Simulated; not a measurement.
Base system: B in a hypothetical prototype cell, not boron's ordinary icosahedral form (space group Cmce, No. 64; a = 2.938 Å, b = 5.324 Å, c = 3.264 Å). Axes: x, y, z lie along a, b, c of the conventional cell.

(Cell as relaxed with PBE.)

Levels (PAW): PBE (420 eV, no SOC); PBEsol (420 eV, no spin-orbit coupling).

Each level relaxes its own structure.

| base | PBE | PBEsol |
|---|---|---|
| volume per atom | 6.38 Å³ | 6.30 Å³ |
| band gap | zero | zero |

One thing is altered: the cell is stretched by 2.44 % along x with no lateral relaxation, atoms relaxed at fixed cell.

```json
[
 {"quantity": "pressure", "PBE": "-5.9 GPa", "PBEsol": "-6.0 GPa"},
 {"quantity": "energy relative to the base (free energy F)", "PBE": "+6.4 meV/atom", "PBEsol": "+6.5 meV/atom"},
 {"quantity": "shortest interatomic distance", "PBE": "1.765 Å", "PBEsol": "1.761 Å"},
 {"quantity": "largest internal atomic displacement", "PBE": "0.002 Å", "PBEsol": "0.002 Å"},
 {"quantity": "band gap", "PBE": "zero", "PBEsol": "zero"}
]
```

The two pressures agree within the uncertainty of the mesh; PBE's shortest interatomic distance lies 0.004 Å above PBEsol's (0.2 %); the two agree on the energy relative to the base, largest internal atomic displacement and band gap. Neither level is exact; PBEsol is the comparison here, not a measurement.

For a metal this mesh is rough: anisotropic stresses are uncertain by several tenths of a GPa, and small strain energies follow. Relaxations can't break the symmetry they start with, and stability was not tested.
